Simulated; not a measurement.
Run on La3TlC (Pm-3m, 5 atoms in the cell): zone-centre phonon calculation.

Computed with LDA (PW92), PAW files made with PBE (plane waves).

```yaml
crystal:
  lattice:
    - [5.32515, 0.00000, 0.00000]
    - [0.00000, 5.32515, 0.00000]
    - [0.00000, 0.00000, 5.32515]
  atoms:
    - { symbol: La, position: [0.50000, 0.00000, 0.50000] }
    - { symbol: La, position: [0.00000, 0.50000, 0.50000] }
    - { symbol: La, position: [0.50000, 0.50000, 0.00000] }
    - { symbol: Tl, position: [0.00000, 0.00000, 0.00000] }
    - { symbol: C, position: [0.50000, 0.50000, 0.50000] }
```

Reference input (self-consistent single point, DFT, LDA (PW92), plane waves, PAW files made with PBE): kpoints.mp_grid.grid = 5 5 5; hamiltonian.xc = lda; hamiltonian.pseudopotentials = {kind: paw} (the program's default PAW files); scf.occupations.method = gaussian; scf.occupations.width = 0.272 eV. This run's input differs from it in these lines:

```diff
@@ -24,6 +24,4 @@
     width: 0.272
-output:
-  forces: true
-  eigenvalues: true
-  stress: true
+phonons:
+  method: dfpt
```

Output, abridged:

```
SCF iter   1: F=—  HF=-29623.306530 eV  |F-HF|=—  |Δ(HF+E_count)|=         —  Δρ=4.42e-2  dr2=9.75e0  ethr=3.10e-3  ⟨swp⟩=4.7  Hψ=7019  notcnv=0
all-band conjugate gradients solve this SCF's bands
automatic band count: the SCF goes on with 35 bands, as 30 were too few: they end inside the smearing window of the response
preconditioner: auto → Kerker (q_TF=auto, 2.269 Å⁻¹)
   [... lines left out ...]
SCF iter   9: F=—  HF=-29621.234115 eV  |F-HF|=—  |Δ(HF+E_count)|=   3.00e-7  Δρ=4.60e-6  dr2=6.65e-8  ethr=1.86e-9  ⟨swp⟩=2.0  Hψ=1580  notcnv=0  defer=20
SCF iter  10: F=—  HF=-29621.234115 eV  |F-HF|=—  |Δ(HF+E_count)|=   9.15e-9  Δρ=1.05e-6  dr2=1.75e-9  ethr=1.33e-10  ⟨swp⟩=3.0  Hψ=1720  notcnv=0  defer=20
SCF iter  11: F=—  HF=-29621.234115 eV  |F-HF|=—  |Δ(HF+E_count)|=  1.24e-10  Δρ=1.91e-7  dr2=3.62e-11  ethr=3.50e-12  ⟨swp⟩=2.0  Hψ=1615  notcnv=0  defer=20
SCF iter  12: F=-29621.234115 eV  HF=-29621.234115 eV  |F-HF|=3.64e-12  |Δ(HF+E_count)|=  3.64e-12  Δρ=4.99e-8  dr2=4.14e-12  ethr=1.00e-12  ⟨swp⟩=19.0  Hψ=6439  notcnv=0
SCF 1 converged in 12 iterations: F = -29621.234115 eV  dr2 = 4.14e-12
DFPT response loops at Γ: preconditioner auto → Kerker (q_TF=auto, 2.269 Å⁻¹) (partly filled bands, converged f_vac=0.000) …
Free energy (F): -29621.234115 eV
Internal energy: -29621.095229 eV  (E = F + TS)
E sigma→0 (E₀):  -29621.164672 eV
Entropy (-TS):   -0.138886 eV (-27.777 meV/atom)
Fermi energy:    9.875754 eV
--- Phonons (Γ-DFPT): 4 representative perturbations + reference, on 27 of 125 k-points (Σ response iterations 14) ---
  k mesh reduced under 8 symmetry operations, with k and −k counted as one. Each operation leaves every solved displacement unchanged or reverses it
  ASR residual: 7.402e-5 → 0.000e0 eV/Å²; symmetrization residual: 4.228e-6 eV/Å²
  ASR residual per site (eV/Å²): 7.40e-5 7.40e-5 7.40e-5 5.50e-5 3.87e-6
  Γ frequencies (cm⁻¹): -130.24 -130.24 -130.24 0.00 0.00 0.00 34.45 34.45 34.45 39.58 39.58 39.58 131.36 131.36 131.36
  non-analytic LO–TO correction: not included (Born effective charges unavailable; polar crystals: no LO–TO splitting at Γ)
```

The run converged in 12 iterations. 

Summary of the result:
- Free energy E − TS (on the zero of these files): -29621.2341 eV
- Fermi level (on the code's own zero): 9.88 eV
- Zone-centre frequencies (cm⁻¹; negative means imaginary): -130, -130, -130, 0, 0, 0, 34, 34, 34, 40, 40, 40, 131, 131, 131

The starting cell comes from a database of computed structures (which also holds hypothetical and non-ambient phases and stackings), without a prior relaxation at this level. Its lattice was rescaled by a random factor within 2.5 % of one. At this level the cell is stretched (pressure about -6.3 GPa), so the frequencies, the imaginary ones included, are those of a crystal under tension and don't show whether it is unstable at its equilibrium volume.

Cost on one core of a shared machine: roughly 2 min.

Keys are those of the program.
